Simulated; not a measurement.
## WSi2: element substitutions

Take WSi$_{2}$ (space group I4/mmm, No. 139) as the base.

```xyz
3
Lattice="-1.6058 1.6058 3.9021 1.6058 -1.6058 3.9021 1.6058 1.6058 -3.9021" Properties=species:S:1:pos:R:3 pbc="T T T"
W      0.0000     0.0000     0.0000
Si     0.0000     0.0000     2.6133
Si     0.0000     0.0000     5.1908
```

Each row replaces one element on all its sites; cell and atoms are relaxed.

Computed with Kohn–Sham DFT with the r2SCAN functional, run with PAW and 500 eV plane waves, without spin-orbit coupling.

```csv
variant,c/a ratio,shortest interatomic distance
base,2.430,257.7 pm
W → Mo,2.442,257.5 pm
W → C,3.232,222.6 pm
Si → P,2.419,260.0 pm
```

No phonon test of stability was made. As relaxed here, Si2C and WP2 are hypothetical phases, not in the database extracts checked. All final runs are without spin polarisation. Si2C changed shape or symmetry markedly on relaxing and may have left the parent's structure type. WP2 has a high density of states at the Fermi level and may be magnetic at this level.
